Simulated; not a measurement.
Step 1 of the relaxation of O on the Se site in monolayer 1H WSe2, charge 0: positions (Å) and forces (eV/Å). Level of theory: PBE, PAW (plane waves to 420 eV). 3×3×1 Γ-centred k-points, no spin polarisation. The relaxation began from host sites, with small random moves.

```
48
Lattice="13.2809 0.0000 0.0000 -6.6404 11.5016 0.0000 0.0000 0.0000 20.0000" Properties=species:S:1:pos:R:3:forces:R:3 pbc="T T T"
W     -0.0037     1.8571     9.9987    1.5146   -0.0428    1.4564
O      1.6476     0.9193    11.6346    0.0899    0.0045   -4.5179
Se     1.7034     0.9169     8.3210   -0.0392    0.5291    0.6221
W     -1.6625     4.7981     9.9936    0.1976   -0.2357    0.4871
Se     0.0238     3.8043    11.7247   -0.1226   -0.2342   -0.8567
Se    -0.0037     3.8354     8.3298   -0.0044   -0.4727    0.1745
W     -3.3262     7.6744    10.0009    0.2348    0.2169    0.1944
Se    -1.6591     6.7005    11.6763   -0.0774    0.0820    0.0122
Se    -1.6534     6.7107     8.3160   -0.1509    0.0285    0.0399
W     -4.9290    10.5624    10.0243   -1.1991    1.0794    1.3001
Se    -3.3547     9.6080    11.7214    0.3781   -0.0712   -0.2808
Se    -3.3175     9.5915     8.3165   -0.1469   -0.0821    0.1332
W      3.3646     1.9458    10.0282   -1.8591   -1.1512    0.5749
Se     5.0159     0.9219    11.6467   -0.4623    0.4157    0.7010
Se     4.9864     0.9521     8.3197   -0.1009    0.2279    0.0432
W      1.6676     4.7900     9.9955   -0.3102   -0.0896    0.1035
Se     3.3045     3.8911    11.6694    0.1380   -0.6458    0.3656
Se     3.3161     3.8283     8.3160    0.1506   -0.0837    0.0468
W     -0.0084     7.6665    10.0031    0.1098    0.0276   -0.0288
Se     1.6641     6.7120    11.6707   -0.0879   -0.0062    0.0427
Se     1.6594     6.7181     8.3235   -0.0536   -0.0778   -0.0619
W     -1.6688    10.5453    10.0002   -0.0233   -0.3708    0.0258
Se     0.0067     9.5809    11.6829   -0.1059    0.0277   -0.0638
Se     0.0089     9.5850     8.3230   -0.0831    0.0258    0.0807
W      6.6315     1.9165    10.0000    0.4246    0.0136   -0.1586
Se     8.3024     0.9506    11.6744   -0.0400    0.1666    0.0339
Se     8.2924     0.9550     8.3201    0.0862    0.0629    0.0530
W      4.9743     4.7856     9.9998    0.0811    0.2575   -0.1029
Se     6.6318     3.8348    11.6806    0.0219   -0.0305    0.0306
Se     6.6487     3.8371     8.3233   -0.1136   -0.0281   -0.0330
W      3.3164     7.6726     9.9935    0.0858   -0.0907    0.1250
Se     4.9751     6.7158    11.6749   -0.0017   -0.0980    0.0119
Se     4.9786     6.7085     8.3305    0.0183   -0.0469   -0.1328
W      1.6648    10.5476    10.0062   -0.0081   -0.1862   -0.1913
Se     3.3260     9.5812    11.6723   -0.1067   -0.0228    0.1528
Se     3.3251     9.5780     8.3253   -0.0535    0.1190   -0.0922
W      9.9691     1.9139     9.9992   -0.4422    0.0669   -0.2624
Se    11.5612     0.9565    11.6712    0.7994   -0.1278    0.1979
Se    11.6210     0.9523     8.3152    0.0608    0.0136   -0.0047
W      8.2938     4.7953    10.0051    0.0747   -0.0354    0.0462
Se     9.9553     3.8267    11.6791    0.0761    0.1070   -0.0663
Se     9.9558     3.8380     8.3281    0.0369    0.0049   -0.0648
W      6.6360     7.6606    10.0032    0.0605    0.2939    0.1429
Se     8.3037     6.7177    11.6782   -0.0758   -0.0748    0.0472
Se     8.3000     6.7136     8.3296   -0.0301   -0.0151   -0.0817
W      4.9753    10.5390    10.0062    0.2462    0.1141   -0.0323
Se     6.6119     9.5748    11.7301    0.4755    0.3256   -0.7337
Se     6.6436     9.5827     8.3136    0.3369    0.1093    0.5205
```

The cell's energy here lies 2.40 eV above the relaxed end, reached after 7 steps.
